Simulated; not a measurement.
For MgCl2 (R-3m, No. 166), PBE-D4 (plane waves, PAW) gives:

- lattice constant a = 3.634 Å
- c axis length = 17.770 Å

What does HSE06 (PAW) give for the same quantities?


- lattice constant a: 3.648 Å (grows by 0.4 %)
- lattice parameter c: 20.095 Å (rises by 13 %)

Changes are worked out from the printed values.

Unless a cell is named, each level is at its own relaxed cell (PBE-D4 22.58, HSE06 25.74 Å³/atom).

Caveats: the relaxation could not lower the start's symmetry, so the cell can be a saddle point above a distorted one (PBE-D4, HSE06). The program's density-functional and Hartree–Fock values are scalar-relativistic unless marked +SOC, with PAW data made under PBE.

The program is a quantum-chemistry and plane-wave code.
